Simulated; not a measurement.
## Response to strain in Pd

Consider Pd in the fcc (Cu type) structure (space group Fm-3m, No. 225; relaxed with 0.1 eV smearing).

```yaml
crystal:
  lattice:
    - [0.00000, 1.97275, 1.97275]
    - [1.97275, 0.00000, 1.97275]
    - [1.97275, 1.97275, 0.00000]
  atoms:
    - { symbol: Pd, position: [0.00000, 0.00000, 0.00000] }
```

Cartesian axes are those of the cell as printed.

Strains are applied to the cell and any free atomic positions relax; under biaxial strain the out-of-plane vector relaxes too.

Calculations: PBE, scalar-relativistic without spin-orbit coupling.

Notes on the quantities. pressure: mean of the normal stresses, compression positive; energy relative to the base: free energy F.

```json
[
 {"change": "base", "pressure": "0.0 GPa", "volume per atom": "15.35 Å³", "energy relative to the base": "0 meV/atom"},
 {"change": "biaxial strain −1.34 %, plane normal [001], relaxed out of plane", "pressure": "1.3 GPa", "volume per atom": "15.24 Å³", "energy relative to the base": "+2.5 meV/atom"},
 {"change": "isotropic strain +4.35 %", "pressure": "-14.9 GPa", "volume per atom": "17.45 Å³", "energy relative to the base": "+112 meV/atom"},
 {"change": "uniaxial strain ε_yy = −2.96 %", "pressure": "5.5 GPa", "volume per atom": "14.90 Å³", "energy relative to the base": "…"},
 {"change": "uniaxial strain ε_zz = −0.83 %", "pressure": "1.4 GPa", "volume per atom": "15.23 Å³", "energy relative to the base": "+0.7 meV/atom"},
 {"change": "tensor shear ε_yz = +1.82 %", "pressure": "0.2 GPa", "volume per atom": "15.35 Å³", "energy relative to the base": "…"}
]
```

Q: Complete the table.

A: 
- uniaxial strain ε_yy = −2.96 %, energy relative to the base: +9.0 meV/atom
- tensor shear ε_yz = +1.82 %, energy relative to the base: +4.6 meV/atom

Whether these cells are dynamically stable was not tested. The final runs are not spin-polarised. Pd lies near a magnetic instability that expansion can trigger; it was not tested.
